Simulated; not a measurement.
**Nb2C (P-3m1, No. 164, 3 atoms in the cell; start mp-2318): volume per atom by level of theory**

No measured value is used here.

```csv
level (code),value (Å³/atom)
LDA,13.58
PBE,14.18
PBEsol,13.81
PBE-D3(BJ),(withheld)
PBE-D4,13.95
```

Question: Complete the blanks.

Answer: 
- PBE-D3(BJ), value (Å³/atom): 13.77

LDA, PBE, PBEsol, PBE-D3(BJ), PBE-D4: the relaxation could not lower the start's symmetry, so the cell can be a saddle point above a distorted one. The program's density-functional and Hartree–Fock values are scalar-relativistic unless marked +SOC, with PAW data made under PBE.

A start named mp-… is a Materials Project structure, which need not be a measured phase.
